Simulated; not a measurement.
# What pressure 1.5 GPa does to MoSi2

Base system: MoSi2 (space group I4/mmm, No. 139; a = 3.202 Å, c = 7.819 Å).

Perturbation: a hydrostatic pressure of 1.5 GPa.

Calculations: plane-wave PAW DFT at the r2SCAN level (unnamed code 500 eV), spin-orbit coupling left out. k-mesh 14×14×14 (Γ-centred); smearing 0.05 eV (Fermi–Dirac).

```tsv
quantity	base	changed	shift
volume per atom	13.36 Å³	13.27 Å³	-0.09 Å³
density	6.30 g/cm³	6.35 g/cm³	+0.043 g/cm³
lattice parameter a	3.202 Å	3.194 Å	-0.008 Å
c/a ratio	2.442	2.443	+0.001
shortest interatomic distance	2.575 Å	2.572 Å	-0.003 Å
enthalpy H = E + PV relative to the base's energy	–	+0.12 eV/atom	–
band gap	zero	zero	–
```

Final structure:

```xyz
3
Lattice="-1.5970 1.5970 3.9018 1.5970 -1.5970 3.9018 1.5970 1.5970 -3.9018" Properties=species:S:1:pos:R:3 pbc="T T T"
Mo     0.0000     0.0000     0.0000
Si     0.0000     0.0000     2.6158
Si     0.0000     0.0000     5.1878
```

The mesh was chosen for an insulator and is coarse for the gapless case. Load acts through the strain it causes; cell and atoms are relaxed under it. Stability against distortions was not tested. All final runs are without spin polarisation.
